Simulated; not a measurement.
Base system: CdS in the wurtzite structure (space group P6_3mc, No. 186; a = 4.124 Å, c = 6.708 Å). Axes: x lies along a and z along c of the hexagonal cell.

Computed with Kohn–Sham DFT with the PBEsol functional, run with PAW and 420 eV plane waves, scalar-relativistic without spin-orbit coupling.

Before the change:

| Property | Value |
|---|---|
| Electron mass | 0.11 mₑ along c, 0.12 mₑ across (at Γ) |
| Valence-band top at Γ | 0.00, 0.00, -0.05 eV |
| Gap character | direct at Γ |

Now apply this change: a pure shear with ε_xz = ε_zx = 0.0033; the atoms relax in the strained cell.

Predict the new stress, electron mass, valence-band top at Γ and gap character.

The stress (xx, yy, zz, yz, xz, xy; compression positive) comes out as (-0.01, -0.01, 0.01, 0.00, -0.10, 0.00) GPa; the electron mass changes from 0.11 mₑ along c, 0.12 mₑ across (at Γ) to 0.11 mₑ along z, 0.12 mₑ across (at Γ); the valence-band top at Γ (three highest levels, from the VBM) is still 0.00, 0.00, -0.05 eV; the gap character stays direct at Γ.

Effective masses come from finite differences of ±0.01 Å⁻¹. No phonon test of stability was made. k-point labels follow each cell's own Brillouin zone.
